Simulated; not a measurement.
Substrate model: Si(100) 2x1 dimer surface, one row of 4 dimers, 5 layers, bottom layer H-capped and fixed, every top atom capped by H; cell 7.7 x 15.3 Å; about 5 Å thick over the host's atoms, 24 atoms held; the lower dihydride is canted and the layers over it are shifted sideways by a few tenths of an Å, alike in all states. Method: PBE-D3(BJ) (plane waves to 420 eV, PAW). Sampling: 2x1x1 k points. The slab states were run without spin polarisation. No spin-orbit coupling. A thicker slab, a larger cell or a denser mesh can move such energies by a tenth of an eV or more. Energies are static: no zero-point or thermal part. Each state was relaxed from one prepared geometry.

End state of this step: HfCl4 exchanges a ligand with a surface Si-H group and HCl forms. Atoms near the product:

```csv
atom,x (Å),y (Å),z (Å)
H(60),2.104,10.218,11.459
H(61),1.149,8.344,8.981
H(62),1.137,12.124,9.010
Hf(a0),4.635,7.846,10.174
Cl(a1),0.808,10.255,11.522
Cl(a2),2.922,6.478,10.909
Cl(a3),4.574,9.936,11.199
Cl(a4),6.694,6.806,10.245
```

**Question.** What energy does it take to move HCl into the gas, one a cell, with the surface relaxed behind it, and what are its closest contacts before it leaves?

**Answer.** 0.22 eV. Its closest contacts to the rest of the cell: H(60)...Cl(a3) 2.50 Å, Cl(a1)...H(62) 3.15 Å, Cl(a1)...H(61) 3.20 Å.
